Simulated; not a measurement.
# GaS, pressure series

Consider GaS in the beta-GaS type structure (space group P6_3/mmc, No. 194; a = 3.5793 Å, c = 15.5652 Å; layered, stacked along the Cartesian z axis).

Cell and atoms are relaxed at each pressure.

Method: r2SCAN+rVV10 (PAW; 500 eV plane waves; no spin-orbit coupling).

```csv
change,band gap,smallest direct gap,density
base,1.86 eV,2.24 eV,3.91 g/cm³
pressure −1 GPa,2.11 eV,2.33 eV,3.72 g/cm³
pressure 0.9 GPa,1.75 eV,2.24 eV,4.02 g/cm³
pressure 2.1 GPa,1.64 eV,2.28 eV,4.13 g/cm³
pressure 4.5 GPa,1.43 eV,2.39 eV,4.30 g/cm³
pressure 9 GPa,1.10 eV,2.65 eV,4.55 g/cm³
pressure 15 GPa,0.76 eV,2.99 eV,4.83 g/cm³
pressure 22.5 GPa,0.40 eV,2.89 eV,5.11 g/cm³
```

Load acts through the strain it causes; cell and atoms are relaxed under it. Stability against distortions was not tested. No other phases were tried under pressure.
